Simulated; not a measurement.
Base system: Pd in the fcc (Cu type) structure (space group Fm-3m, No. 225; a = 3.9455 Å; relaxed with 0.1 eV smearing). Axes: x, y, z lie along the cube axes.

Calculations: PBE (plane waves to 420 eV, PAW, spin-orbit coupling left out).

Strains are applied to the cell and any free atomic positions relax.

One change was made to it. Results:

| quantity | base | after |
|---|---|---|
| energy relative to the base (free energy F) | 0 meV/atom | +3.7 meV/atom |
| pressure (mean of the normal stresses, compression positive) | 0.0 GPa | -3.1 GPa |

### Question
Name the change that was made.
A) uniaxial strain ε_zz = +1.50 %
B) uniaxial strain ε_zz = +2.50 %
C) uniaxial strain ε_zz = −1.50 %
D) uniaxial strain ε_zz = −3.00 %
E) uniaxial strain ε_zz = +2.00 %

### Answer
E, uniaxial strain ε_zz = +2.00 %. For comparison, the energy relative to the base in the other runs: uniaxial strain ε_zz = −1.50 % gives +2.2 meV/atom; uniaxial strain ε_zz = −3.00 % gives +9.3 meV/atom; uniaxial strain ε_zz = +1.50 % gives +2.1 meV/atom; uniaxial strain ε_zz = +2.50 % gives +5.7 meV/atom.

Whether these cells are dynamically stable was not tested. The final runs are not spin-polarised. Pd lies near a magnetic instability that expansion can trigger; it was not tested.

The program is a first-principles code.
